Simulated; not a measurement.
Take a 16-atom supercell of AlV$_{2}$C (space group P6_3/mmc, No. 194) at its relaxed geometry as the base.

```yaml
crystal:
  lattice:
    - [4.31650, -2.49214, 0.00000]
    - [1.43883, 2.49214, 0.00000]
    - [0.00000, 0.00000, 13.02516]
  atoms:
    - { symbol: Al, position: [0.83333, 0.50000, 0.75000] }
    - { symbol: Al, position: [0.33333, 0.00000, 0.75000] }
    - { symbol: Al, position: [0.16667, 0.50000, 0.25000] }
    - { symbol: Al, position: [0.66667, 0.00000, 0.25000] }
    - { symbol: V, position: [0.83333, 0.50000, 0.08526] }
    - { symbol: V, position: [0.33333, 0.00000, 0.08526] }
    - { symbol: V, position: [0.16667, 0.50000, 0.58526] }
    - { symbol: V, position: [0.66667, 0.00000, 0.58526] }
    - { symbol: V, position: [0.16667, 0.50000, 0.91474] }
    - { symbol: V, position: [0.66667, 0.00000, 0.91474] }
    - { symbol: V, position: [0.83333, 0.50000, 0.41474] }
    - { symbol: V, position: [0.33333, 0.00000, 0.41474] }
    - { symbol: C, position: [0.00000, 0.00000, 0.00000] }
    - { symbol: C, position: [0.50000, 0.50000, 0.00000] }
    - { symbol: C, position: [0.00000, 0.00000, 0.50000] }
    - { symbol: C, position: [0.50000, 0.50000, 0.50000] }
```

Method: DFT with PBEsol, PAW potentials and a 420 eV plane-wave cutoff, without spin-orbit coupling.

One neutral defect a cell, atoms relaxed at fixed cell.

One change was made to it. Results:

The pressure goes from zero to 2.3 GPa; the largest displacement of a host atom from its site in the perfect cell amounts to 0.08 Å.

What was done to the base?
(A) Al on a V site (antisite)
(B) V vacancy, symmetric start
(C) C on a Al site (antisite)
(D) H interstitial (started 1.97 Å from the nearest host atom), symmetric start

A, Al on a V site (antisite). For comparison, the pressure in the other runs: C on a Al site (antisite) gives -9.6 GPa; V vacancy, symmetric start gives -1.2 GPa; H interstitial (started 1.97 Å from the nearest host atom), symmetric start gives 1.2 GPa.

The magnetic state is the one reached from the starting moments; the real material's order can differ, and small cells can't hold many antiferromagnetic ones. The cell is small, so the values are those of an ordered compound at a high defect concentration; dilute-limit values will differ. Defects with a symmetric start kept the site's symmetry and may sit on a saddle; the others started slightly shaken. Starting moments died away, wholly or in part, for Al on a V site (antisite), the base, C on a Al site (antisite) and V vacancy and more; another magnetic solution may exist. Spin-polarised in the final run: Al on a V site (antisite), C on a Al site (antisite), V vacancy and H interstitial (started 1.97 Å from the nearest host atom); the other runs are not.
